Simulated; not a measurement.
What As → Si does to As

The parent structure is As in the A7 type structure (space group R-3m, No. 166; a = 3.7840 Å, c = 10.1065 Å (hexagonal axes); layered).

Modification: every As is replaced by Si; the structure is relaxed again.

The values are results of an electronic-structure code, PBE-D3(BJ), PAW, cutoff 420 eV, no SOC, earlier PAW set, not measurements. Settings: 18×18×18 k-points, 0.05 eV Fermi–Dirac smearing, for the changed cell.

| quantity | base | changed | shift |
|---|---|---|---|
| volume per atom | 20.89 Å³ | 15.67 Å³ | -5.22 Å³ |
| space group | R-3m (No. 166) | Pm-3m (No. 221) | – |
| band gap | zero | zero | – |

Final structure:

```
CELL_PARAMETERS angstrom
      2.50223     0.00000     0.00000
      0.00000     2.50223     0.00000
      0.00000     0.00000     2.50223
ATOMIC_POSITIONS crystal
  Si 0.50000 0.50000 0.50000
```

No phonon test of stability was made. As relaxed here, Si is a hypothetical phase, not in the database extracts checked.
